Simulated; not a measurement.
# Step by step: energy of one form of Be over another

This concerns the energy of one form of Be over another. The value is E(A) − E(B), in meV per atom.

A: Be (diamond, Fd-3m), 2 atoms in the cell; this is a structure built by hand that this text hasn't matched to a measured one.
```yaml
crystal:
  lattice:
    - [0.00000, 2.44936, 2.44936]
    - [2.44936, 0.00000, 2.44936]
    - [2.44936, 2.44936, 0.00000]
  atoms:
    - { symbol: Be, position: [0.00000, 0.00000, 0.00000] }
    - { symbol: Be, position: [0.25000, 0.25000, 0.25000] }
```

B: Be (hcp, P6₃/mmc), 2 atoms in the cell. Conventional cell: a = b = 2.264 Å, c = 3.563 Å, α = β = 90.00°, γ = 120.00°.

Setting: static, neutral cells (PAW) whose structures rest at the PBE level. The program runs with its default PAW set. A dispersion term (D3(BJ), or D4 for r2SCAN) was computed beside these levels and is taken off wherever the name lacks it. No phonons were computed, so the higher form may be unstable once its symmetry is let go.

Total energies of the cells in eV, at zero smearing width. They compare only within one column; the weights balance every element.

| cell | atoms | weight | PBE |
|---|---|---|---|
| A: Be (diamond) | 2 | +1 | -182.25485 |
| B: Be (hcp) | 2 | −1 | -185.52910 |

PBE: (-182.25485) − (-185.52910) = 3.274 eV; dividing by 2 atoms gives 1637 meV/atom.

What follows from the PBE value: Against the thermal energy at 300 K, k_BT = 25.9 meV, the difference of 1637.1 meV per atom is 63 k_BT. To turn the order at 1000 K, where k_BT = 86.2 meV, the higher one would need 19 k_B per atom more entropy.
